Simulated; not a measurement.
Start from TiNi in the CsCl type structure (space group Pm-3m, No. 221; a = 2.971 Å; non-magnetic; a cell from a computed database, its experimental status unchecked).

The values are results of PBEsol (PAW; 420 eV plane waves; without spin-orbit coupling), not measurements.

Before the change:

| Quantity | Value |
|---|---|
| Shortest interatomic distance | 2.573 Å |
| Density | 6.75 g/cm³ |

Modification: cell and atoms relaxed at a pressure of 3 GPa.

**Question.** What happens to the shortest interatomic distance?

**Answer.** The shortest interatomic distance shrinks by 0.0141 Å to 2.558 Å.

**Question.** How does this affect the density?

**Answer.** The density rises by 0.11 g/cm³, from 6.75 g/cm³ to 6.86 g/cm³.

Load acts through the strain it causes; cell and atoms are relaxed under it. No phonon test of stability was made. Starting moments died away, wholly or in part, for the base; another magnetic solution may exist. The final runs are not spin-polarised.
